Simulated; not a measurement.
Step 1 of the relaxation of Ru vacancy + Ag on the Ru site in hcp Ru, charge 0: positions (Å) and forces (eV/Å). Method: PBE, PAW (plane waves to 420 eV). 4×4×4 shifted k-points, no spin polarisation. The relaxation began from host sites. No random moves were made, so the site's symmetry is held.

```
47
Lattice="8.1642 0.0000 0.0000 0.0000 9.4272 0.0000 0.0000 0.0000 8.5861" Properties=species:S:1:pos:R:3:forces:R:3 pbc="T T T"
Ru     0.0000     3.1429     3.2198   -0.3977   -0.6313    0.8401
Ru     1.3607     0.7861     3.2198   -0.3284    0.3386    0.0714
Ag     1.3607     3.9275     1.0733   -0.3457   -0.6650    0.0000
Ru     0.0000     1.5707     5.3663   -0.0029    0.0695    0.0000
Ru     0.0000     3.1429     7.5128   -0.3977   -0.6313   -0.8401
Ru     1.3607     0.7861     7.5128   -0.3284    0.3386   -0.0714
Ru     1.3607     3.9275     5.3663   -0.1007   -0.0484    0.0000
Ru     0.0000     6.2843     1.0733   -0.3443    0.5827    0.0000
Ru     0.0000     7.8565     3.2198   -0.0349    0.1978   -0.0211
Ru     1.3607     5.4997     3.2198    0.0542    0.2156    0.8395
Ru     1.3607     8.6411     1.0733   -0.0680    0.0571    0.0000
Ru     0.0000     6.2843     5.3663    0.0274    0.0401    0.0000
Ru     0.0000     7.8565     7.5128   -0.0349    0.1978    0.0211
Ru     1.3607     5.4997     7.5128    0.0542    0.2156   -0.8395
Ru     1.3607     8.6411     5.3663    0.0600    0.1613    0.0000
Ru     2.7214     1.5707     1.0733    0.5449   -0.6214    0.0000
Ru     2.7214     3.1429     3.2198    0.0724   -0.2753    0.8355
Ru     4.0821     0.7861     3.2198    0.0128   -0.1353    0.0142
Ru     4.0821     3.9275     1.0733    0.9213    0.0441    0.0000
Ru     2.7214     1.5707     5.3663   -0.0141   -0.0227    0.0000
Ru     2.7214     3.1429     7.5128    0.0724   -0.2753   -0.8355
Ru     4.0821     0.7861     7.5128    0.0128   -0.1353   -0.0142
Ru     4.0821     3.9275     5.3663    0.0056   -0.1312    0.0000
Ru     2.7214     6.2843     1.0733    0.2289    1.0281    0.0000
Ru     2.7214     7.8565     3.2198    0.0036   -0.0091   -0.0096
Ru     4.0821     5.4997     3.2198   -0.0254    0.0126    0.1035
Ru     4.0821     8.6411     1.0733   -0.2717    0.0253    0.0000
Ru     2.7214     6.2843     5.3663   -0.0920    0.0378    0.0000
Ru     2.7214     7.8565     7.5128    0.0036   -0.0091    0.0096
Ru     4.0821     5.4997     7.5128   -0.0254    0.0126   -0.1035
Ru     4.0821     8.6411     5.3663   -0.0531    0.0493    0.0000
Ru     5.4428     1.5707     1.0733   -0.2438   -0.0516    0.0000
Ru     5.4428     3.1429     3.2198    0.1650   -0.0811    0.0091
Ru     6.8035     0.7861     3.2198    0.4159    0.2141   -0.0064
Ru     6.8035     3.9275     1.0733   -0.9934   -0.0735    0.0000
Ru     5.4428     1.5707     5.3663    0.0177    0.0001    0.0000
Ru     5.4428     3.1429     7.5128    0.1650   -0.0811   -0.0091
Ru     6.8035     0.7861     7.5128    0.4159    0.2141    0.0064
Ru     6.8035     3.9275     5.3663    0.2004   -0.1406    0.0000
Ru     5.4428     6.2843     1.0733    0.4169    0.0029    0.0000
Ru     5.4428     7.8565     3.2198   -0.0210   -0.0598    0.0387
Ru     6.8035     5.4997     3.2198    0.0211    0.0740    0.1218
Ru     6.8035     8.6411     1.0733    0.2156   -0.0938    0.0000
Ru     5.4428     6.2843     5.3663    0.0472   -0.0748    0.0000
Ru     5.4428     7.8565     7.5128   -0.0210   -0.0598   -0.0387
Ru     6.8035     5.4997     7.5128    0.0211    0.0740   -0.1218
Ru     6.8035     8.6411     5.3663   -0.0311    0.1028    0.0000
```

The cell's energy here lies 0.38 eV above the relaxed end, reached after 4 steps.
